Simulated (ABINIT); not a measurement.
Habitual settings against a tight run: CaO (Fm-3m, 2 atoms in the cell)

Self-consistent single point.

```
CELL_PARAMETERS angstrom
      0.00000     2.38697     2.38697
      2.38697     0.00000     2.38697
      2.38697     2.38697     0.00000
ATOMIC_POSITIONS crystal
  Ca 0.00000 0.00000 0.00000
  O  0.50000 0.50000 0.50000
```

Method of the run: PBEsol, PAW (JTH v2.0 PBE PAW, files made for PBE) (plane waves; ABINIT 10.0.3).

Base settings: pseudos = [Ca.GGA_PBE-JTH.xml, O.GGA_PBE-JTH.xml]; ecut = 24 Ha; pawecutdg = 48 Ha; pawxcdev = 0; ixc = -116133; occopt = 1; ngkpt = 8 8 8; nshiftk = 1; shiftk = 0 0 0; potentials = JTH v2.0 PBE PAW; nband = 11; kptopt = 1.

Tight run (finer mesh or higher cutoff; not a proven limit): ecut: 24 Ha → 33 Ha; pawecutdg: 48 Ha → 66 Ha; ngkpt: 8 8 8 → 11 11 11; tolvrs: 1e-12 → default; toldfe: default → 3.7e-11 Ha. It gave top of the valence band (on the code's own zero) 4.71 eV; gap on the k-point mesh 3.58 eV; pressure -0.68 GPa.

Quick runs, as changes from the base:
- A: the base itself
- B: pseudos: [Ca.GGA_PBE-JTH.xml, O.GGA_PBE-JTH.xml] → [Ca.LDA_PW-JTH.xml, O.LDA_PW-JTH.xml]; ecut: 24 Ha → 12 Ha; pawecutdg: 48 Ha → 24 Ha; ixc: -116133 → default; tolvrs: 1e-12 → default; potentials: JTH v2.0 PBE PAW → JTH v2.0 LDA PAW; toldfe: default → 3.7e-05 Ha [LDA (PW92)]
- C: ecut: 24 Ha → 12 Ha; pawecutdg: 48 Ha → 24 Ha; ngkpt: 8 8 8 → 4 4 4; shiftk: 0 0 0 → 0.5 0.5 0.5
- D: occopt: 1 → 6; nband: 11 → 13; ngkpt: 8 8 8 → 4 4 4; tsmear: default → 0.272 eV
- E: ecut: 24 Ha → 19 Ha; pawecutdg: 48 Ha → 38 Ha; occopt: 1 → 6; nband: 11 → 13; ngkpt: 8 8 8 → 6 6 6; tolvrs: 1e-12 → default; tsmear: default → 0.5 eV; toldfe: default → 3.7e-06 Ha
- F: ecut: 24 Ha → 14 Ha; pawecutdg: 48 Ha → 28 Ha; ngkpt: 8 8 8 → 1 1 1; tolvrs: 1e-12 → default; toldfe: default → 3.7e-06 Ha

Dashes: gap of E, none could be read from this run with its wide smearing of 0.5 eV, though CaO is an insulator; gap of F, left out as unsure on this mesh or at this smearing.

Gaps are read on each run's own mesh, which may miss the band edges.

† marks runs with another functional, U, potentials or spin treatment: their distance from the tight run is not a convergence error alone.

The count of work is k-points × plane waves × bands × iterations; it is no time. 

The starting cell comes from a database of computed structures (which also holds hypothetical and non-ambient phases and stackings), without a prior relaxation at this level. Its lattice was rescaled by a random factor within 2.5 % of one. The potentials were made for another functional than the one used.

```tsv
run	pressure less tight (GPa)	gap on the mesh less tight (eV)	count of work / tight
A	0.00	-0.041	0.40
B†	-39.31	-0.201	0.068
C	-34.19	0.655	0.039
D	0.05	-0.049	0.11
E	-0.83	–	0.087
F	37.99	–	0.0016
```

The base run finds a smaller gap than the tight one, whose mesh may miss a band edge.
